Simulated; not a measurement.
**KF: response to strain**

Consider KF in the rock salt structure (space group Fm-3m, No. 225; a = 5.421 Å). Axes: x, y, z lie along the cube axes.

Strains are applied to the cell and any free atomic positions relax.

The values are results of PBE, scalar-relativistic without spin-orbit coupling, not measurements.

Candidates:
(a) uniaxial strain ε_yy = −4.32 %
(b) isotropic strain +4.79 %
(c) isotropic strain −5.94 %
(d) tensor shear ε_yz = +0.99 %

Before the change:

| Item | Value |
|---|---|
| Band gap | 5.96 eV |

Question: Order them by band gap, lowest first.

Answer: (b) isotropic strain +4.79 % (5.31 eV), (d) tensor shear ε_yz = +0.99 % (5.95 eV), (a) uniaxial strain ε_yy = −4.32 % (6.13 eV), (c) isotropic strain −5.94 % (6.99 eV)

Stability against distortions was not tested.
